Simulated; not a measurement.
The parent structure is CdS in the zinc blende structure (space group F-43m, No. 216; a = 5.927 Å). Axes: x, y, z lie along the cube axes.

The values are results of Kohn–Sham DFT with the PBE functional, run with PAW and 420 eV plane waves, scalar-relativistic without spin-orbit coupling, not measurements.

Base values:

| Item | Value |
|---|---|
| Band gap | 1.04 eV |
| Valence-band top at Γ | 0.00, 0.00, 0.00 eV |

The change: tensor shear ε_xy = +1.14 % (engineering shear γ = 0.0228); the atoms relax in the strained cell.

Task: Predict the new stress, band gap, valence-band top at Γ and largest internal atomic displacement.

Result: The stress (xx, yy, zz, yz, xz, xy; compression positive) amounts to (0.00, 0.00, -0.01, 0.00, 0.00, -0.59) GPa; the band gap falls by 0.046 eV (1.04 eV → 1.00 eV); the valence-band top at Γ (three highest levels, from the VBM) changes from 0.00, 0.00, 0.00 eV to 0.00, -0.04, -0.08 eV; the largest internal atomic displacement is 0.014 Å.

Whether these cells are dynamically stable was not tested.
